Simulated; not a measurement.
PBE against r2SCAN: GeTe, uniaxial strain ε_yy = +1.44 %

The parent structure is GeTe (space group R3m, No. 160).

```
GeTe
1.0
    2.11331     1.22012     3.63992
   -2.11331     1.22012     3.63992
    0.00000    -2.44024     3.63992
Ge Te
1 1
Direct
  0.23423   0.23423   0.23423
  0.76577   0.76577   0.76577
```

Cartesian axes are those of the cell as printed.

(Cell as relaxed with PBE.)

Levels (PAW): PBE (420 eV, no spin-orbit coupling); r2SCAN (500 eV, no SOC).

Each level relaxes its own structure.

```
base                      PBE    r2SCAN
-------------------  --------  --------
volume per atom      28.16 Å³  27.99 Å³
lattice parameter a  422.7 pm  418.7 pm
```

Perturbation: the cell is stretched by 1.44 % along y with no lateral relaxation; the atoms relax in the strained cell.

| quantity | PBE | r2SCAN |
|---|---|---|
| energy relative to the base (free energy F) | +1.5 meV/atom | [?] |
| shortest interatomic distance | 285.6 pm | [?] |
| pressure (mean of the normal stresses, compression positive) | -0.56 GPa | [?] |

**Question.** Given the PBE results, estimate those of r2SCAN.

**Answer.** 
- energy relative to the base (free energy F), r2SCAN: +1.6 meV/atom
- shortest interatomic distance, r2SCAN: 281.8 pm
- pressure (mean of the normal stresses, compression positive), r2SCAN: -0.59 GPa

PBE's shortest interatomic distance lies 3.74 pm above r2SCAN's (1.3 %). Neither level is exact; r2SCAN is the comparison here, not a measurement.

No phonon test of stability was made. No dispersion term is included, though the crystal is made of layers, chains or molecules, so its spacings can come out too wide.
